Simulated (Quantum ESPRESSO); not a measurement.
Worked example: self-consistent single point of a (001) slab of SrO (cut from a parent of space group no. 225; 8 atoms in the cell) in Quantum ESPRESSO.

Computed with PBEsol, GBRV 1.5 ultrasoft (PBESOL) pseudopotentials (plane waves; Quantum ESPRESSO 7.5).

```yaml
crystal:
  lattice:
    - [3.71541, 0.00000, 0.00000]
    - [-3.71541, 3.71541, 0.00000]
    - [0.00000, 0.00000, 21.75140]
  atoms:
    - { symbol: O, position: [0.00000, 0.00000, 0.44061] }
    - { symbol: O, position: [0.00000, 0.50000, 0.32182] }
    - { symbol: O, position: [0.00000, 0.00000, 0.67818] }
    - { symbol: O, position: [0.00000, 0.50000, 0.55939] }
    - { symbol: Sr, position: [0.00000, 0.50000, 0.44061] }
    - { symbol: Sr, position: [0.00000, 0.00000, 0.32182] }
    - { symbol: Sr, position: [0.00000, 0.50000, 0.67818] }
    - { symbol: Sr, position: [0.00000, 0.00000, 0.55939] }
```

Reference input (self-consistent single point, DFT, PBEsol, plane waves, GBRV 1.5 ultrasoft (PBESOL) pseudopotentials): ecutwfc = 40 Ry; ecutrho = 200 Ry; occupations = smearing; smearing = cold; degauss = 0.0099958 Ry; mixing_mode = local-TF; potentials = {O: o_pbesol_v1.2.uspp.F.UPF, Sr: sr_pbesol_v1.uspp.F.UPF}; K_POINTS = automatic 5 5 1 0 0 0; conv_thr = 1e-09 Ry; mixing_beta = 0.3. This run's input differs from it in these lines:

```diff
@@ -9,5 +9,3 @@
 &SYSTEM
-   ibrav = 6,
-   celldm(1) = 7.0211111201,
-   celldm(3) = 5.854370928446,
+   ibrav = 0,
    nat = 8,
@@ -38,3 +36,7 @@
 K_POINTS {automatic}
-5 5 1  0 0 0
+10 10 1  1 1 0
+CELL_PARAMETERS {angstrom}
+   3.7154120000     0.0000000000     0.0000000000
+  -3.7154120000     3.7154120000     0.0000000000
+   0.0000000000     0.0000000000    21.7514000000
```

Log, with long lists cut:

```
     Self-consistent Calculation

     iteration #  1     ecut=    40.00 Ry     beta= 0.30

     negative rho (up, down):  2.514E-01 0.000E+00

     total energy              =    -410.42216480 Ry
     estimated scf accuracy    <       3.41258467 Ry

     iteration #  2     ecut=    40.00 Ry     beta= 0.30

     negative rho (up, down):  2.499E-01 0.000E+00

     total energy              =    -409.96595150 Ry
     estimated scf accuracy    <       1.53425077 Ry

     iteration #  3     ecut=    40.00 Ry     beta= 0.30

     negative rho (up, down):  2.556E-01 0.000E+00

     total energy              =    -410.16901004 Ry
     estimated scf accuracy    <       0.27293944 Ry

   [... 21 blocks of this kind left out ...]

     iteration # 25     ecut=    40.00 Ry     beta= 0.30

     negative rho (up, down):  2.640E-01 0.000E+00

     total energy              =    -410.11890747 Ry
     estimated scf accuracy    <          2.9E-09 Ry

     iteration # 26     ecut=    40.00 Ry     beta= 0.30

     negative rho (up, down):  2.640E-01 0.000E+00
     End of self-consistent calculation

     the Fermi energy is     2.5214 ev

!    total energy              =    -410.11890746 Ry
     estimated scf accuracy    <          5.7E-10 Ry
     smearing contrib. (-TS)   =       0.00000000 Ry
     internal energy E=F+TS    =    -410.11890746 Ry

     convergence has been achieved in  26 iterations

     negative rho (up, down):  2.640E-01 0.000E+00

     Forces acting on atoms (cartesian axes, Ry/au):

     atom    1 type  1   force =     0.00000000   -0.00000000   -0.00808828
     atom    2 type  1   force =     0.00000000    0.00000000    0.01963123
     atom    3 type  1   force =     0.00000000    0.00000000   -0.01963123
     atom    4 type  1   force =     0.00000000   -0.00000000    0.00808828
     atom    5 type  2   force =     0.00000000    0.00000000   -0.00500695
   [... lines left out ...]
     Total force =     0.031616     Total SCF correction =     0.000019
   [... lines left out ...]

     negative rho (up, down):  2.640E-01 0.000E+00
          total   stress  (Ry/bohr**3)                   (kbar)     P=      -35.46
  -0.00028789   0.00000000   0.00000000          -42.35        0.00        0.00
   0.00000000  -0.00028789   0.00000000            0.00      -42.35        0.00
   0.00000000   0.00000000  -0.00014729            0.00        0.00      -21.67

   JOB DONE.
```

The run converged in 26 iterations. Against the reference run the free energy is nearly the same (within 1 meV/atom), the largest force stays at 0.505 eV/Å and the gap on the mesh goes from 2.591 to 2.659 eV.

The starting cell comes from a database of computed structures (which also holds hypothetical and non-ambient phases and stackings), without a prior relaxation at this level. The slab is cut from that crystal, and its faces are unrelaxed. Its lattice was rescaled in the plane by a random factor within 2.5 % of one. Spin polarisation is off, though cut faces can carry moments; a gap of a slab can lie between surface states. The shifted mesh does not hold Γ, so a gap read on it misses any band edge there.

Cost on one core of a shared machine: roughly 20 min.
